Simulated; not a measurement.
**By hand: formation energy of the neutral Si_i in Si (diamond, Fd-3m)**

Consider the formation energy of the neutral Si_i in Si (diamond, Fd-3m). Reaction: 65 Si (diamond) → cell A.

A: a supercell of 64 sites of Si (diamond, Fd-3m) with Si off the lattice sites (10 Si at 2.48–2.77 Å); spin state with PBE: run without spin.

Setting: static, neutral cells (PAW) whose structures rest at the PBE level. The program runs with its default PAW set. Other levels take these structures. The lattices are those relaxed with PBE, so at other levels the solids can be strained, which adds to the spread. Larger cells are relaxed from a start prepared with the learned potential CHGNet till forces fall under 0.03 eV/Å, which some starts already meet. A dispersion term (D3(BJ), or D4 for r2SCAN) was computed beside these levels and is taken off wherever the name lacks it. Mesh and cell size may move defect energies by 0.1 eV or more. Cell A has symmetry P-43m within 0.02 Å and got no random move, so less symmetric positions, which may lie lower, weren't tried.

Total energies of the cells in eV, at zero smearing width. They compare only within one column; the weights balance every element.

| cell | atoms | weight | r2SCAN | LDA |
|---|---|---|---|---|
| A: Si:Si_i | 65 | +1 | -41534.96233 | -39558.47673 |
| Si (diamond) | 64 | −65/64 | -40900.05066 | -38952.79688 |

r2SCAN: (-41534.96233) − 65/64 × (-40900.05066) = 4.152 eV.

LDA: (-39558.47673) − 65/64 × (-38952.79688) = 2.958 eV.

What follows from the r2SCAN value: With the reservoirs of the reaction as written, and without entropy terms or charged states, the share of sites that hold the defect in equilibrium is exp(−4.15 eV/k_BT) = 1.2×10^-21 at 1000 K.
